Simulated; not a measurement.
# LaBr3 (P6₃/m, No. 176)

All values below come from rVV10 (PAW).

Settings: plane-wave cutoff 500 eV, scalar-relativistic PAW data made under PBE.

Cell: relaxed at this level.

For LaBr3 (P6₃/m, No. 176), the equilibrium volume per atom is 31.63 Å³/atom and the lattice constant a is 8.012 Å. The lattice parameter c is 4.553 Å.

Spin–orbit coupling is not included.

Static lattice: no zero-point or thermal effects.

The result took around 3 core-minutes (rough).
